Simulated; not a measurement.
We look at the strain energy of InAs, cell A over cell B. The value is E(A) − E(B), in meV per atom.

A: InAs (wurtzite, P6₃mc), 4 atoms in the cell, strained: lattice held at the given values; this is a cell whose start was taken from, or built on, an entry of a structure database, and that this text hasn't matched to a measured one, k-point mesh 8×8×4 on the run's own vectors.
```
CELL_PARAMETERS angstrom
      4.48386     0.00000     0.00000
     -2.24193     3.88313     0.00000
      0.00000     0.00000     6.94701
ATOMIC_POSITIONS crystal
  In 0.66667 0.33333 0.49568
  In 0.33333 0.66667 0.99568
  As 0.66667 0.33333 0.87982
  As 0.33333 0.66667 0.37982
```

B: InAs (wurtzite, P6₃mc), 4 atoms in the cell, strained: lattice held at the given values; this is a cell whose start was taken from, or built on, an entry of a structure database, and that this text hasn't matched to a measured one, k-point mesh 8×8×4 on the run's own vectors.
```yaml
crystal:
  lattice:
    - [4.31140, 0.00000, 0.00000]
    - [-2.15570, 3.73378, 0.00000]
    - [0.00000, 0.00000, 7.08879]
  atoms:
    - { symbol: In, position: [0.66667, 0.33333, 0.50059] }
    - { symbol: In, position: [0.33333, 0.66667, 0.00059] }
    - { symbol: As, position: [0.66667, 0.33333, 0.87491] }
    - { symbol: As, position: [0.33333, 0.66667, 0.37491] }
```

Plane-wave PAW calculations with the program, its default PAW set, cutoff 420 eV, 500 eV for r2SCAN. The structures are at rest with PBE, within the held lattices; other levels are single points on them. HSE06 runs on coarser k-point meshes, mended by the PBE difference between the two meshes. Neutral cells; Fermi-Dirac smearing of at most 0.05 eV in the solids, energies taken to zero width. The lattices are those relaxed with PBE or held as stated, so at other levels the solids can be strained, which adds to the spread. A dispersion term (D3(BJ), or D4 for r2SCAN) was computed beside these levels and is taken off wherever the name lacks it. The PAW files were made for PBE and serve at the other functionals too. Space groups of crystals are read within 0.01 Å. No zero-point or thermal terms. Spin-orbit coupling is left out.

Question: What is the computed value (r2SCAN)?

Answer: 33 meV/atom for A less B, so InAs (wurtzite, P6₃mc) (B) lies lower.

Question: What do the other levels give, and how wide is the spread?

Answer: 
```json
[
 {"Functional": "PBE", "value (meV/atom)": "10", "less r2SCAN": "-23"},
 {"Functional": "HSE06", "value (meV/atom)": "34", "less r2SCAN": "1"}
]
```

The levels shown span 24 meV/atom, from PBE (10) to HSE06 (34).
